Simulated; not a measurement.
Here is the system:

End structure of F on the 1x1 (100) surface of rock-salt TiC (cut with top plane C + Ti), one in a 2x1 cell, started at the site 'top Ti':

```xyz
17
Lattice="6.1278 0.0000 0.0000 0.0000 3.0639 0.0000 0.0000 0.0000 25.5000" Properties=species:S:1:pos:R:3 pbc="T T T"
C      0.0000     0.0000     9.4610
C      3.0639     0.0000     9.4610
Ti     1.5320     1.5320     9.5815
Ti     4.5959     1.5320     9.5815
C      1.5320     1.5320    11.6665
C      4.5959     1.5320    11.6665
Ti     0.0000     0.0000    11.6842
Ti     3.0639     0.0000    11.6842
C      0.0000     0.0000    13.8223
C      3.0639     0.0000    13.8089
Ti     1.5601     1.5320    13.8525
Ti     4.5677     1.5320    13.8525
C      1.4870     1.5320    15.9939
C      4.6408     1.5320    15.9939
Ti     0.0000     0.0000    15.9182
Ti     3.0639     0.0000    16.2312
F      3.0639     0.0000    18.0135
```

Model: 17-atom slab, 6.6 Å thick at the start under the adsorbate (thin: gaps and levels are the slab's own), 5x10x1 mesh, Fermi-Dirac 0.1 eV, dipole correction, 8 atoms held, the rest relaxed; held to the start's symmetry, so lower structures may exist; no spin, no spin-orbit, no U, no dispersion correction. At the end it is bonded to Ti. In PBE it is, or lies within 0.03 eV of, the lowest of the starts that converged.

A negative adsorption energy means that the adsorbate is more stable on the surface than in its reference.

Q: What is the computed work function of the top face (PBE run with an electronic-structure code)?

A: 7.16 eV

Q: Predict the change of the work function from PBE.

A: 2.71 eV

Q: Give the adsorption energy against ½ F2(g) at the level PBE.

A: -2.68 eV

Q: What is the computed change of the step from the bottom to the top vacuum level, against the clean slab (PBE)?

A: 2.57 eV
